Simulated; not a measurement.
Subject: the formation energy of NiC (rock salt, Fm-3m) from the elements. Reaction: C (graphite) + Ni (fcc) → NiC (rock salt). Negative: the products are lower in energy. The value is per atom of the solid.

NiC (rock salt, Fm-3m), 2 atoms in the cell; this is a structure built by hand that this text hasn't matched to a measured one; spin state with PBE: no moments, k-point mesh 14×14×14 on the run's own vectors.
```yaml
crystal:
  lattice:
    - [0.00000, 2.01810, 2.01810]
    - [2.01810, 0.00000, 2.01810]
    - [2.01810, 2.01810, 0.00000]
  atoms:
    - { symbol: Ni, position: [0.00000, 0.00000, 0.00000] }
    - { symbol: C, position: [0.50000, 0.50000, 0.50000] }
```

C (graphite, P6₃/mmc), 4 atoms in the cell, k-point mesh 18×18×6 on the run's own vectors. Conventional cell: a = b = 2.4650 Å, c = 6.7411 Å, α = β = 90.00°, γ = 120.00°.

Ni (fcc, Fm-3m), 1 atom in the cell; spin state with PBE: net moment 0.6 μB a cell, k-point mesh 30×30×30 on the run's own vectors. Conventional cell: a = b = c = 3.480 Å, α = β = γ = 90.00°.

Computed with an electronic-structure code (plane waves, PAW), its PAW set soft_1, cutoff 420 eV, 500 eV for r2SCAN. The structures are at rest with PBE+D3(BJ); other levels are single points on them. Neutral cells; Fermi-Dirac smearing of at most 0.10 eV in the solids, energies taken to zero width. The lattices are those relaxed with PBE+D3(BJ), so at other levels the solids can be strained, which adds to the spread. A dispersion term (D3(BJ), or D4 for r2SCAN) was computed beside these levels and is taken off wherever the name lacks it. Static lattices, no vibrational contributions. No search over spin orders was made beyond those shown.

**Question.** What is the computed value (r2SCAN)?

**Answer.** 1.03 eV/atom, for C (graphite) + Ni (fcc) → NiC (rock salt).

**Question.** How does the value move with the functional?

**Answer.** 
```
Method      value (eV/atom)  less r2SCAN
----------  ---------------  -----------
PBE+D3(BJ)             1.07         0.04
r2SCAN+D4              1.02        -0.01
```

The levels span 0.05 eV/atom, from r2SCAN+D4 (1.02) to PBE+D3(BJ) (1.07).

The program is a quantum-chemistry and plane-wave code.
